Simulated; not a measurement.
## Hf, response to strain

Consider Hf in the hcp (Mg type) structure (space group P6_3/mmc, No. 194; a = 3.204 Å, c = 5.073 Å; relaxed with 0.1 eV smearing). Axes: x lies along a and z along c of the hexagonal cell.

Strains are applied to the cell and any free atomic positions relax; under biaxial strain the out-of-plane vector relaxes too; under stress the whole cell relaxes.

Levels (PAW): PBE (420 eV, no spin-orbit coupling); r2SCAN (500 eV, no spin-orbit coupling).

The base cell above is that of PBE; each level relaxes its own structures.

```json
[
 {"case": "biaxial strain −2.42 %, plane normal [001], relaxed out of plane", "shortest interatomic distance, PBE": "3.126 Å", "shortest interatomic distance, r2SCAN": "3.121 Å"},
 {"case": "biaxial strain −0.85 %, plane normal [001], relaxed out of plane", "shortest interatomic distance, PBE": "3.142 Å", "shortest interatomic distance, r2SCAN": "3.130 Å"},
 {"case": "biaxial strain −0.68 %, plane normal [001], relaxed out of plane", "shortest interatomic distance, PBE": "3.142 Å", "shortest interatomic distance, r2SCAN": "3.129 Å"},
 {"case": "biaxial strain +0.51 %, plane normal [001], relaxed out of plane", "shortest interatomic distance, PBE": "3.138 Å", "shortest interatomic distance, r2SCAN": "3.127 Å"},
 {"case": "biaxial strain +0.64 %, plane normal [001], relaxed out of plane", "shortest interatomic distance, PBE": "3.137 Å", "shortest interatomic distance, r2SCAN": "3.126 Å"},
 {"case": "biaxial strain +3.35 %, plane normal [001], relaxed out of plane", "shortest interatomic distance, PBE": "3.131 Å", "shortest interatomic distance, r2SCAN": "3.123 Å"},
 {"case": "uniaxial strain ε_yy = −2.44 %", "shortest interatomic distance, PBE": "3.122 Å", "shortest interatomic distance, r2SCAN": "3.111 Å"},
 {"case": "uniaxial strain ε_zz = +0.72 %", "shortest interatomic distance, PBE": "3.154 Å", "shortest interatomic distance, r2SCAN": "3.142 Å"},
 {"case": "strain tensor (xx, yy, zz, yz, xz, xy) = (+0.94, +0.80, +1.30, −0.35, +0.19, −1.22) %", "shortest interatomic distance, PBE": "3.160 Å", "shortest interatomic distance, r2SCAN": "3.148 Å"},
 {"case": "tensor shear ε_xz = −3.81 %", "shortest interatomic distance, PBE": "3.047 Å", "shortest interatomic distance, r2SCAN": "3.034 Å"},
 {"case": "uniaxial stress, 5 GPa compression along x", "shortest interatomic distance, PBE": "3.100 Å", "shortest interatomic distance, r2SCAN": "3.102 Å"},
 {"case": "tensor shear ε_xz = −1.50 %", "shortest interatomic distance, PBE": "3.100 Å", "shortest interatomic distance, r2SCAN": "3.089 Å"}
]
```

The two levels differ by at most about 0.013 Å. Near ties aside, they put the cases in the same order.

Beyond what the load breaks, stability against distortions was not tested. The final runs are not spin-polarised.
